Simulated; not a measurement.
## PbSe, response to strain

Base system: PbSe in the rock salt structure (space group Fm-3m, No. 225; a = 6.2177 Å). Axes: x, y, z lie along the cube axes.

Strains are applied to the cell and any free atomic positions relax; under biaxial strain the out-of-plane vector relaxes too.

Calculations: DFT with PBE, PAW potentials and a 420 eV plane-wave cutoff, scalar-relativistic without spin-orbit coupling, earlier PAW set.

Notes on the quantities. energy relative to the base: free energy F; pressure: mean of the normal stresses, compression positive.

```csv
case,shortest interatomic distance,energy relative to the base,gap character,pressure,electron mass
base,3.109 Å,0 meV/atom,direct at L,-0.01 GPa,"0.15 mₑ along k, 0.12 mₑ across (at L)"
"biaxial strain +0.74 %, plane normal [001], relaxed out of plane",3.104 Å,+1.3 meV/atom,direct at N,-0.59 GPa,"0.16 mₑ along k, 0.12 mₑ across (at L)"
"biaxial strain −0.79 %, plane normal [111], relaxed out of plane",3.101 Å,+0.8 meV/atom,"indirect, T → L",0.37 GPa,–
"biaxial strain +3.29 %, plane normal [111], relaxed out of plane",3.144 Å,+13 meV/atom,"indirect, L → T",-1.40 GPa,"0.22 mₑ along k, 0.12 mₑ across (at L)"
isotropic strain −1.37 %,3.066 Å,+7.7 meV/atom,direct at L,2.10 GPa,"0.11 mₑ along k, 0.12 mₑ across (at L)"
isotropic strain +2.00 %,3.171 Å,+15 meV/atom,direct at L,-2.43 GPa,"0.20 mₑ along k, 0.13 mₑ across (at L)"
uniaxial strain ε_xx = +1.00 %,3.109 Å,+1.0 meV/atom,direct at N,-0.45 GPa,"0.16 mₑ along k, 0.13 mₑ across (at L)"
uniaxial strain ε_xx = +1.42 %,3.109 Å,+2.1 meV/atom,direct at N,-0.62 GPa,"0.16 mₑ along k, 0.13 mₑ across (at L)"
uniaxial strain ε_yy = −1.03 %,3.077 Å,+1.2 meV/atom,direct at N,0.50 GPa,"0.14 mₑ along k, 0.12 mₑ across (at L)"
uniaxial strain ε_zz = −4.93 %,2.956 Å,+33 meV/atom,direct at N,3.03 GPa,–
```

With Pb present, leaving out spin-orbit coupling can change the band edges. Masses are band curvatures over ±0.01 Å⁻¹ around the edge. Along k means along the line from Γ to the band edge. No phonon test of stability was made. Labels are those of the standard path for the cell's own space group.
